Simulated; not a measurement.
# Defect calculation: Ti vacancy in hcp Ti

All values below come from PBE, PAW (plane waves to 420 eV). Set-up: 48-site cell; 4×4×4 shifted k-points; start: the Ti site; no Hubbard U; not converged in cell size; the relaxation kept the symmetry of the starting site; flagged in the runs: a host that isn't quite at rest in this cell.

Neighbours after relaxation, in Å: of the emptied site: Ti 2.85, Ti 2.85, Ti 2.86, Ti 2.86, Ti 2.86, Ti 2.86, Ti 2.93, Ti 2.93 (the shell may go on).

Formation energies E_f are those of the neutral cell. Chemical conditions: host crystal and elements as references (Δμ(Ti) = 0.00 eV; only phases computed here count, gases as isolated molecules at 0 K). Reference phases: Ti: hcp Ti.

```csv
charge,moment (μB),largest move off a lattice site (Å),"E_f, host crystal and elements as references (eV)"
0,not spin-polarised,0.05,2.10
```

Flagged in the runs: a host that isn't quite at rest in this cell.

All states together cost about 16 core-minutes (a rough figure).
